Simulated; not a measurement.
Start of a relaxation of anatase TiO2 (0 0 1) on silicon (0 0 1) (film strained to the substrate, started from cuts of the bulks and a machine-learned relaxation; slabs Si12 and Ti8O16, which can lie off the formulas), prepared with a machine-learned potential:

```
CELL_PARAMETERS angstrom
      3.86787     0.00000     0.04553
      0.00000     3.86787     0.03899
      1.39638     0.36697    35.84092
ATOMIC_POSITIONS crystal
  Si 0.18294 0.97839 0.06206
  Si 0.70722 0.96717 0.02380
  Si 0.62521 0.46713 0.13812
  Si 0.14724 0.47250 0.10000
  Si 0.08375 0.95562 0.21420
  Si 0.60263 0.96071 0.17612
  Si 0.54755 0.44381 0.29027
  Si 0.06525 0.44941 0.25223
  Si 0.01489 0.92786 0.36631
  Si 0.53125 0.93664 0.32822
  Si 0.48700 0.35130 0.44131
  Si 0.00147 0.41664 0.40428
  Ti 0.97707 0.14044 0.50247
  Ti 0.46346 0.10740 0.69856
  O  0.95209 0.10643 0.70912
  O  0.97563 0.65937 0.50972
  O  0.48352 0.17043 0.48478
  O  0.99649 0.14648 0.55513
  Ti 0.45972 0.61814 0.63262
  Ti 0.99360 0.64541 0.56672
  O  0.48752 0.64009 0.57662
  O  0.46182 0.11962 0.64312
  O  0.96849 0.62406 0.62133
  O  0.46096 0.61074 0.68752
  Ti 0.93241 0.10059 0.76420
  Ti 0.25722 0.09937 0.95994
  O  0.74638 0.07576 0.97771
  O  0.92159 0.59805 0.77516
  O  0.43158 0.10152 0.75378
  O  0.88837 0.09048 0.81975
  Ti 0.35183 0.59168 0.89591
  Ti 0.87919 0.58429 0.83004
  O  0.37444 0.58733 0.84128
  O  0.34049 0.08754 0.90743
  O  0.85131 0.58928 0.88592
  O  0.26129 0.57832 0.95275
```

Calculation: PBE (plane waves to 420 eV, PAW). Scalar-relativistic, without spin–orbit coupling; the runs are not spin-polarised. Its k-point mesh 6×6×1, Fermi–Dirac width 0.05 eV.

Held fixed: cell quantities a, b, gamma; free forces relaxed under 0.04 eV/Å.

### Question
What does it relax into, and how much energy is released?

### Answer
The energy falls by 0.810 eV, and the end has space group P1.

```
CELL_PARAMETERS angstrom
      3.86780    -0.00013     0.05154
     -0.00109     3.86603     0.12563
      1.45445     1.17135    35.63398
ATOMIC_POSITIONS crystal
  Si 0.22277 0.01786 0.05792
  Si 0.73837 0.82506 0.02679
  Si 0.68381 0.45516 0.13557
  Si 0.20302 0.49276 0.09717
  Si 0.14542 0.91019 0.21234
  Si 0.66459 0.93220 0.17397
  Si 0.60703 0.36363 0.28911
  Si 0.12617 0.38706 0.25074
  Si 0.06866 0.80376 0.36597
  Si 0.58781 0.84059 0.32754
  Si 0.53311 0.45693 0.43725
  Si 0.04910 0.27849 0.40519
  Ti 0.00064 0.27303 0.50268
  Ti 0.40407 0.15422 0.69911
  O  0.89863 0.14745 0.70954
  O  0.99752 0.77466 0.50869
  O  0.50983 0.29865 0.48393
  O  0.97510 0.24485 0.55469
  Ti 0.43609 0.69243 0.63321
  Ti 0.96990 0.73832 0.56734
  O  0.46464 0.73178 0.57601
  O  0.43154 0.18813 0.64286
  O  0.94221 0.70116 0.62131
  O  0.40942 0.66063 0.68799
  Ti 0.87114 0.11340 0.76507
  Ti 0.27117 0.99888 0.96139
  O  0.76174 0.97491 0.97981
  O  0.86542 0.60696 0.77614
  O  0.37616 0.12000 0.75459
  O  0.84244 0.07970 0.82127
  Ti 0.30584 0.53322 0.89680
  Ti 0.83717 0.57411 0.83096
  O  0.33159 0.56662 0.84279
  O  0.29794 0.02656 0.90934
  O  0.80875 0.53927 0.88808
  O  0.27406 0.49741 0.95533
```
